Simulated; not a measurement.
The parent structure is ZrSe2 in the CdI2 type structure (space group P-3m1, No. 164; a = 3.7351 Å, c = 6.0315 Å; layered, stacked along the Cartesian z axis). Axes: x lies along a and z along c of the hexagonal cell.

All numbers come from an electronic-structure code, PBE-D3(BJ), PAW, cutoff 420 eV, spin-orbit coupling left out.

Base values:

The shortest interatomic distance is 2.684 Å, the band gap comes out as zero and the pressure comes out as 0.0 GPa.

One thing is altered: tensor shear ε_xz = +3.86 % (engineering shear γ = 0.0772), atoms relaxed at fixed cell.

Problem. Estimate the effect on the energy relative to the base.

Solution. The energy goes up by 6.8 meV/atom.

Problem. How does this affect the shortest interatomic distance?

Solution. The shortest interatomic distance falls by 0.0088 Å, from 2.684 Å to 2.676 Å.

Problem. Predict the new largest internal atomic displacement.

Solution. The largest internal atomic displacement amounts to 0.115 Å.

Problem. How does this affect the band gap?

Solution. The band gap remains zero.

Problem. How does this affect the pressure?

Solution. The pressure (mean of the normal stresses, compression positive) goes from zero to 0.3 GPa.

The cells carry an imposed strain or load. Stability against distortions was not tested. All final runs are without spin polarisation. Gaps under 0.05 eV, about the width of the smearing, are given as zero. The zero or small gap of ZrSe2 can change with the level of theory.
